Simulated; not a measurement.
Input:

```
LiF
1.0
    0.00000     2.02099     1.94424
    2.02099     0.00000     1.94424
    2.02099     2.02099     0.00000
Li F
1 1
Direct
  0.00000   0.00000   0.00000
  0.50000   0.50000   0.50000
```

All values below come from PBE, rigid bands (plane waves, PAW, scalar-relativistic). Condition of this run: uniaxial stress along [001] of 3.6 GPa (compression positive) (the target of the relaxation). Cell: cell and atoms relaxed with PBEsol, then loaded as said.

**Question.** What conductivity effective mass do dilute holes have at 300 K?

**Answer.** 3.5 (x), 3.5 (y), 3.8 (z) mₑ.

**Question.** Predict the electron conductivity mass (n e² τ/σ) at 300 K, by direction if it differs.

**Answer.** 0.92 mₑ.

**Question.** And the band gap?

**Answer.** 9.31 eV at this level; semilocal functionals usually fall short of the measured gap.

Rigid bands, one relaxation time for all states, no polarons. Spin-orbit coupling is left out. Geometry: cell and atoms relaxed with PBEsol.
